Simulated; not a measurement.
## Worked sum: energy of one form of P over another

This concerns the energy of one form of P over another. The value is E(A) − E(B), in meV per atom.

A: P (simple cubic, Pm-3m), 1 atom in the cell; this is a structure built by hand that this text hasn't matched to a measured one.
```
CELL_PARAMETERS angstrom
      2.40979     0.00000     0.00000
      0.00000     2.40979     0.00000
      0.00000     0.00000     2.40979
ATOMIC_POSITIONS crystal
  P  0.00000 0.00000 0.00000
```

B: P (black phosphorus, Cmce), 4 atoms in the cell. Conventional cell: a = 3.3225 Å, b = 10.1930 Å, c = 4.1615 Å, α = β = γ = 90.00°.

Setting: static, neutral cells (PAW) whose structures rest at the PBE+D3(BJ) level. The program runs with its PAW set soft_1. Other levels take these structures. The lattices are those relaxed with PBE+D3(BJ), so at other levels the solids can be strained, which adds to the spread. A D4 dispersion term was computed beside r2SCAN and is taken off here; PBEsol was run without one.

Total energies of the cells in eV, at zero smearing width. They compare only within one column; the weights balance every element.

```tsv
cell	atoms	weight	r2SCAN	PBEsol
A: P (simple cubic)	1	+4	-759.01260	-740.05589
B: P (black phosphorus)	4	−1	-3036.48871	-2960.14174
```

r2SCAN: 4 × (-759.01260) − (-3036.48871) = 0.438 eV; dividing by 4 atoms gives 110 meV/atom.

PBEsol: 4 × (-740.05589) − (-2960.14174) = -0.082 eV; dividing by 4 atoms gives -20 meV/atom.

What follows from the r2SCAN value: Against the thermal energy at 300 K, k_BT = 25.9 meV, the difference of 109.6 meV per atom is 4.2 k_BT. To turn the order at 1000 K, where k_BT = 86.2 meV, the higher one would need 1.3 k_B per atom more entropy.
